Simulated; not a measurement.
**ZnSiP2 under a change: uniaxial strain ε_zz = −1.50 %**

The reference is ZnSiP₂ in the chalcopyrite structure (space group I-42d, No. 122; a = 5.4185 Å, c = 10.5397 Å). Axes: x, y, z lie along a, b, c of the conventional cell.

Modification: the cell is compressed by 1.50 % along z with no lateral relaxation; the atoms relax in the strained cell.

The values are results of Kohn–Sham DFT with the PBE functional, run with PAW and 420 eV plane waves, no spin-orbit coupling, not measurements. k-mesh 9×9×9 (Γ-centred); smearing 0.05 eV (Fermi–Dirac).

```tsv
quantity	base	changed	shift
shortest interatomic distance	2.272 Å	2.261 Å	-0.011 Å
energy relative to the base (free energy F)	0 meV/atom	+1.8 meV/atom	+1.8 meV/atom
pressure (mean of the normal stresses, compression positive)	0.0 kbar	13.3 kbar	+13.24 kbar
band gap	1.36 eV	1.22 eV	-0.14 eV
gap character	direct at Γ	direct at Γ	–
width of the top valence band	1.19 eV	1.27 eV	+0.08 eV
electron mass	1.5 mₑ along c, 0.26 mₑ across (at Γ)	1.6 mₑ along z, 0.26 mₑ across (at Γ)	–
hole mass	0.16 mₑ along c, 0.40 mₑ across (at Γ)	0.17 mₑ along z, 0.38 mₑ across (at Γ)	–
valence-band top at Γ (three highest levels, from the VBM)	0.00, -0.13, -0.13 eV	0.00, -0.20, -0.20 eV	–
stress (xx, yy, zz, yz, xz, xy; compression positive)	–	(0.98, 0.98, 2.03, 0.00, 0.00, 0.00) GPa	–
```

Final structure:

```
ZnSiP2
1.0
   -2.70926     2.70926     5.19078
    2.70926    -2.70926     5.19078
    2.70926     2.70926    -5.19078
Zn Si P
2 2 4
Cartesian
  0.00000   0.00000   0.00000
  0.00000   2.70926   2.59539
  0.00000   0.00000   5.19078
  2.70926   0.00000   2.59539
  1.26129   1.35463   6.48847
  1.35463  -1.26129   3.89308
  1.44798   1.35463   1.29769
  1.35463   3.97055  -1.29769
```

Effective masses come from finite differences of ±0.01 Å⁻¹. Whether these cells are dynamically stable was not tested.
